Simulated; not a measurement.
Start from a 12-atom supercell of Mo in the bcc (W type) structure (space group Im-3m, No. 229) at its relaxed geometry.

```yaml
crystal:
  lattice:
    - [-3.12957, 3.12957, 3.12957]
    - [3.12957, -3.12957, 3.12957]
    - [4.69435, 4.69435, -1.56478]
  atoms:
    - { symbol: Mo, position: [0.00000, 0.00000, 0.00000] }
    - { symbol: Mo, position: [0.00000, 0.50000, 0.00000] }
    - { symbol: Mo, position: [0.50000, 0.00000, 0.00000] }
    - { symbol: Mo, position: [0.50000, 0.50000, 0.00000] }
    - { symbol: Mo, position: [0.33333, 0.33333, 0.33333] }
    - { symbol: Mo, position: [0.16667, 0.16667, 0.66667] }
    - { symbol: Mo, position: [0.33333, 0.83333, 0.33333] }
    - { symbol: Mo, position: [0.16667, 0.66667, 0.66667] }
    - { symbol: Mo, position: [0.83333, 0.33333, 0.33333] }
    - { symbol: Mo, position: [0.66667, 0.16667, 0.66667] }
    - { symbol: Mo, position: [0.83333, 0.83333, 0.33333] }
    - { symbol: Mo, position: [0.66667, 0.66667, 0.66667] }
```

All numbers come from PBEsol (PAW; 420 eV plane waves; no SOC).

For the base:

| Quantity | Result |
|---|---|
| Mean distance from the defect site to its nearest host atoms | 2.71 Å |

Perturbation: one Mo atom is replaced by Cr, atoms relaxed at fixed cell, starting from a slightly rattled geometry.

### Question
Predict the new mean distance from the defect site to its nearest host atoms.

### Answer
The mean distance from the defect site to its nearest host atoms drops by 0.02 Å, from 2.71 Å to 2.69 Å.

### Question
Estimate the effect on the largest displacement of a host atom from its site in the perfect cell.

### Answer
The largest displacement of a host atom from its site in the perfect cell comes out as 0.02 Å.

Other magnetic orders, which the real material may have, were not ruled out. The cell is small, so the values are those of an ordered compound at a high defect concentration; dilute-limit values will differ. Starting moments died away, wholly or in part, for Cr on a Mo site; another magnetic solution may exist. Spin-polarised in the final run: Cr on a Mo site; the other runs are not. The defect cell is spin-polarised and ends with 0.0 μB.
